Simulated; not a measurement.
Consider CeO$_{2}$ in the fluorite structure (space group Fm-3m, No. 225).

```
CeO2
1.0
    0.00000     2.73224     2.73224
    2.73224     0.00000     2.73224
    2.73224     2.73224     0.00000
Ce O
1 2
Direct
  0.00000   0.00000   0.00000
  0.25000   0.25000   0.25000
  0.75000   0.75000   0.75000
```

Cartesian axes are those of the cell as printed.

Calculations: PBE/PAW, no SOC, earlier PAW set.

For the base:

The shortest interatomic distance is 2.366 Å.

It is then changed as follows: a pure shear with ε_yz = ε_zy = 0.0204; the atoms relax in the strained cell.

### Question
How does this affect the shortest interatomic distance, stress and energy relative to the base?

### Answer
The shortest interatomic distance falls by 0.030 Å to 2.336 Å; the stress (xx, yy, zz, yz, xz, xy; compression positive) amounts to (0.14, 0.38, 0.38, -2.00, 0.00, 0.00) GPa; the energy rises by 3.4 meV/atom.

Whether these cells are dynamically stable was not tested. Starting moments died away, wholly or in part, for the base; another magnetic solution may exist. All final runs are without spin polarisation.
